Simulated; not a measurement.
Base system: Li2O in the anti-fluorite structure (space group Fm-3m, No. 225; a = 4.626 Å). Axes: x, y, z lie along the cube axes.

(Cell as relaxed with PBE.)

Levels (PAW): PBE (420 eV, without spin-orbit coupling); r2SCAN (500 eV, scalar-relativistic without spin-orbit coupling).

Each level relaxes its own structure.

```json
[
 {"base": "volume per atom", "PBE": "8.25 Å³", "r2SCAN": "7.97 Å³"},
 {"base": "lattice parameter a", "PBE": "4.626 Å", "r2SCAN": "4.573 Å"},
 {"base": "band gap", "PBE": "4.98 eV", "r2SCAN": "5.77 eV"}
]
```

Now apply this change: the symmetric strain tensor [0.0002 0.0075 -0.0083; 0.0075 -0.0147 -0.0079; -0.0083 -0.0079 0.0056], atoms relaxed at fixed cell.

| quantity | PBE | r2SCAN |
|---|---|---|
| stress (xx, yy, zz, yz, xz, xy; compression positive) | (0.22, 2.96, -0.80, 0.88, 0.90, -0.85) GPa | … |
| valley order (the lowest conduction-band minima on the path, energy above the VBM, named in the base's zone) | X along [010] 4.92 eV; X along [100] 4.96 eV; X along [001] 4.98 eV; Γ 5.24 eV | … |
| electron mass | 0.81 mₑ along k, 0.44 mₑ across (at X) | … |

**Question.** Given the PBE results, estimate those of r2SCAN.

**Answer.** 
- stress (xx, yy, zz, yz, xz, xy; compression positive), r2SCAN: (0.27, 3.19, -0.83, 1.01, 1.05, -0.98) GPa
- valley order (the lowest conduction-band minima on the path, energy above the VBM, named in the base's zone), r2SCAN: X along [010] 5.70 eV; X along [100] 5.75 eV; X along [001] 5.77 eV; Γ 6.22 eV
- electron mass, r2SCAN: 0.78 mₑ along k, 0.44 mₑ across (at X)

Both order the valleys alike. Neither level is exact; r2SCAN is the comparison here, not a measurement.

Masses are band curvatures over ±0.01 Å⁻¹ around the edge. Along k means along the line from Γ to the band edge. Whether these cells are dynamically stable was not tested.
